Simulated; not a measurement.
```yaml
crystal:
  lattice:
    - [2.56530, 0.00000, 0.00000]
    - [-1.28265, 2.22161, 0.00000]
    - [0.00000, 0.00000, 37.77512]
  atoms:
    - { symbol: Cu, position: [0.00000, 0.00000, 0.00010] }
    - { symbol: Cu, position: [0.66667, 0.33333, 0.05568] }
    - { symbol: Cu, position: [0.33333, 0.66667, 0.11115] }
    - { symbol: Cu, position: [0.00000, 0.00000, 0.16663] }
    - { symbol: Cu, position: [0.66667, 0.33333, 0.22210] }
    - { symbol: Cu, position: [0.33333, 0.66667, 0.27768] }
    - { symbol: Cu, position: [0.66667, 0.33333, 0.33343] }
    - { symbol: Cu, position: [0.33333, 0.66667, 0.38901] }
    - { symbol: Cu, position: [0.00000, 0.00000, 0.44448] }
    - { symbol: Cu, position: [0.66667, 0.33333, 0.49997] }
    - { symbol: Cu, position: [0.33333, 0.66667, 0.55543] }
    - { symbol: Cu, position: [0.00000, 0.00000, 0.61101] }
    - { symbol: Cu, position: [0.33333, 0.66667, 0.66676] }
    - { symbol: Cu, position: [0.00000, 0.00000, 0.72235] }
    - { symbol: Cu, position: [0.66667, 0.33333, 0.77781] }
    - { symbol: Cu, position: [0.33333, 0.66667, 0.83330] }
    - { symbol: Cu, position: [0.00000, 0.00000, 0.88876] }
    - { symbol: Cu, position: [0.66667, 0.33333, 0.94435] }
```

Level of theory: PBE (plane waves to 420 eV, PAW). Scalar-relativistic, without spin–orbit coupling. Its k-point mesh 27×27×3, Fermi–Dirac width 0.1 eV.

Question: Which polytype is this, and how does it compare with the cubic form?

Answer: Cu 18R (hcccch), stacking ACBACBCBACBABACBAC, hexagonality 33 %, space group R-3m (a stacking that need not occur in nature); +3 meV/atom against 3C, layer spacing over a = 0.8181 (ideal 0.8165).
